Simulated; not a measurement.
Given:

End structure of the (111)B surface of zinc-blende InP, P-terminated, 2x2 with 1 H on 4 top atoms (bottom of the slab: 3 H on 4 bottom sites):

```
CELL_PARAMETERS angstrom
      8.42871     0.00000     0.00000
     -4.21436     7.29948     0.00000
      0.00000     0.00000    30.50000
ATOMIC_POSITIONS crystal
  In 0.32886 0.17114 0.31863
  In 0.84229 0.17114 0.31863
  In 0.32886 0.65771 0.31863
  In 0.83333 0.66667 0.33985
  P  0.16667 0.33333 0.35134
  P  0.66163 0.32326 0.35018
  P  0.17674 0.83837 0.35018
  P  0.66163 0.83837 0.35018
  In 0.16667 0.33333 0.43523
  In 0.66667 0.33333 0.43523
  In 0.16667 0.83333 0.43523
  In 0.66667 0.83333 0.43523
  P  0.00000 0.00000 0.46343
  P  0.50000 0.00000 0.46343
  P  0.00000 0.50000 0.46343
  P  0.50000 0.50000 0.46343
  In 0.99990 0.99979 0.54848
  In 0.50000 0.00000 0.54816
  In 0.99990 0.50010 0.54848
  In 0.50021 0.50010 0.54848
  P  0.33376 0.16624 0.57606
  P  0.83249 0.16624 0.57606
  P  0.33376 0.66751 0.57606
  P  0.83333 0.66667 0.57644
  In 0.34054 0.15946 0.66205
  In 0.81892 0.15946 0.66205
  In 0.34054 0.68108 0.66205
  In 0.83333 0.66667 0.66262
  P  0.16667 0.33333 0.68157
  P  0.66793 0.33586 0.69055
  P  0.16414 0.83207 0.69055
  P  0.66793 0.83207 0.69055
  H  0.33260 0.16740 0.26163
  H  0.83481 0.16740 0.26163
  H  0.33260 0.66519 0.26163
  H  0.16667 0.33333 0.72830
```

Set-up: 36 atoms, 14.4 Å thick at the start with caps and adatoms; mesh 3x3x1; 0.025 eV smearing; dipole correction on; single point; on the structure that PBE left under its start's symmetry; no spin (in PBE a spin-polarised start ends 0.08 eV a cell lower), no spin-orbit, no U. The slab shows no gap on its mesh. In PBE it lies 0.02 eV a 1x1 cell over the lowest computed structure of the same composition (2x2 with 1 H on 4 top atoms, spin-polarised start).

**Question.** What work function of the top face does the program with r2SCAN, at the PBE geometry give?

**Answer.** 5.82 eV
